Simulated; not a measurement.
The reference is KMgF₃ in the cubic perovskite structure (space group Pm-3m, No. 221; a = 3.991 Å). Axes: x, y, z lie along the cube axes.

Modification: compressive biaxial strain of 2.53 % in the plane normal to [110], as in epitaxy on a mismatched substrate; the out-of-plane cell vector and the atoms relax.

Levels (PAW): PBEsol (420 eV, spin-orbit coupling left out); r2SCAN (500 eV, no spin-orbit coupling); HSE06 (420 eV, without spin-orbit coupling).

At the geometry relaxed with PBEsol, these levels gave the following band gaps, in shuffled order: (a) 8.49 eV, (b) 7.35 eV, (c) 9.80 eV.

Problem. Match each gap to its level.

Solution. (a) r2SCAN; (b) PBEsol; (c) HSE06.

Single points use the geometry relaxed with PBEsol. The hybrid gap comes from the SCF mesh plus the semilocal run's edge points and a few special points and is an upper bound. No phonon test of stability was made.
